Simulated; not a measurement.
**BP, response to strain**

Base system: BP in the zinc blende structure (space group F-43m, No. 216; a = 4.4905 Å).

Strains are applied to the cell and any free atomic positions relax.

Level of theory: LDA, PAW, cutoff 420 eV, no spin-orbit coupling.

Notes on the quantities. hole mass: degenerate bands, along [100].

```json
[
 {"case": "base", "volume per atom": "11.32 Å³", "hole mass": "0.25, 0.25, 0.36 mₑ (at Γ)", "electron mass": "1.3 mₑ along k, 0.22 mₑ across (off the special points)", "band gap": "1.14 eV", "smallest direct gap": "3.43 eV"},
 {"case": "isotropic strain −3.00 %", "volume per atom": "10.33 Å³", "hole mass": "0.24, 0.24, 0.41 mₑ (at Γ)", "electron mass": "1.4 mₑ along k, 0.22 mₑ across (off the special points)", "band gap": "1.02 eV", "smallest direct gap": "3.60 eV"},
 {"case": "isotropic strain −2.50 %", "volume per atom": "10.49 Å³", "hole mass": "0.25, 0.25, 0.40 mₑ (at Γ)", "electron mass": "1.4 mₑ along k, 0.22 mₑ across (off the special points)", "band gap": "1.04 eV", "smallest direct gap": "3.57 eV"},
 {"case": "isotropic strain −1.50 %", "volume per atom": "10.82 Å³", "hole mass": "0.25, 0.25, 0.39 mₑ (at Γ)", "electron mass": "1.5 mₑ along k, 0.23 mₑ across (off the special points)", "band gap": "1.09 eV", "smallest direct gap": "3.51 eV"},
 {"case": "isotropic strain −1.00 %", "volume per atom": "10.98 Å³", "hole mass": "0.25, 0.25, 0.38 mₑ (at Γ)", "electron mass": "1.4 mₑ along k, 0.22 mₑ across (off the special points)", "band gap": "1.11 eV", "smallest direct gap": "3.48 eV"},
 {"case": "isotropic strain +0.50 %", "volume per atom": "11.49 Å³", "hole mass": "0.25, 0.25, 0.35 mₑ (at Γ)", "electron mass": "1.3 mₑ along k, 0.22 mₑ across (off the special points)", "band gap": "1.16 eV", "smallest direct gap": "3.40 eV"},
 {"case": "isotropic strain +1.00 %", "volume per atom": "11.66 Å³", "hole mass": "0.26, 0.26, 0.35 mₑ (at Γ)", "electron mass": "1.2 mₑ along k, 0.23 mₑ across (off the special points)", "band gap": "1.18 eV", "smallest direct gap": "3.38 eV"},
 {"case": "isotropic strain +1.50 %", "volume per atom": "11.84 Å³", "hole mass": "0.26, 0.26, 0.34 mₑ (at Γ)", "electron mass": "1.2 mₑ along k, 0.23 mₑ across (off the special points)", "band gap": "1.20 eV", "smallest direct gap": "3.36 eV"},
 {"case": "isotropic strain +2.00 %", "volume per atom": "12.01 Å³", "hole mass": "0.26, 0.26, 0.33 mₑ (at Γ)", "electron mass": "1.2 mₑ along k, 0.23 mₑ across (off the special points)", "band gap": "1.22 eV", "smallest direct gap": "3.34 eV"},
 {"case": "isotropic strain +2.50 %", "volume per atom": "12.19 Å³", "hole mass": "0.26, 0.26, 0.32 mₑ (at Γ)", "electron mass": "1.2 mₑ along k, 0.23 mₑ across (off the special points)", "band gap": "1.24 eV", "smallest direct gap": "3.31 eV"}
]
```

Masses are band curvatures over ±0.01 Å⁻¹ around the edge. Along k means along the line from Γ to the band edge. The conduction band edge is taken at the lowest sampled k-point, not at an interpolated minimum, so small jumps in the electron masses between neighbouring strains, as at −1.50 %, are no effect of strain. Gaps are read on the SCF mesh and a high-symmetry path. No phonon test of stability was made.
